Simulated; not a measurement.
System: O vacancy in theta Al2O3 (charge state +2). The step: a nearby O atom hops onto the vacant site (strongly reconstructed ends); the atom moves 2.64 Å along (-0.16, -0.47, -0.31) of the unit cell; at the start one Al stands off the lattice site; at the end one Al stands off the lattice site; from a vacant O site with 3 nearest neighbours to a vacant O site with 4 nearest neighbours; the moving atom starts with neighbours Al at 1.83, Al at 1.91, Al at 2.00, Al at 2.15 Å and ends with Al at 1.80, Al at 1.85, Al at 1.90 Å. DFT values are from the program (plane-wave PAW, 420 eV unless said) in a cell of 120 host sites, spin-restricted, static, with no finite-size correction. The host's phase is taken as given; its stability against other phases was not computed. The charge state is imposed; whether it is stable for some Fermi level was not computed. Forms of the defect that were not tried may lie lower. For the PBE band: the saddle point's order was not checked.

```csv
Level,Forward barrier (eV),Cost of the band or of the saddle's single point
"PBE, the Γ point alone, band relaxed",2.17,very roughly 22 core-minutes
"PBE, a 2×2×2 k-point mesh shifted by half a step, same geometries",2.19,about 2.5 core-minutes (a rough figure)
"r2SCAN at 500 eV, the Γ point alone, same geometries",___,roughly 60 core-seconds
```

### Question
What belongs in the gaps?

### Answer

- r2SCAN at 500 eV, the Γ point alone, same geometries, Forward barrier (eV): 2.28

The program is an electronic-structure code.
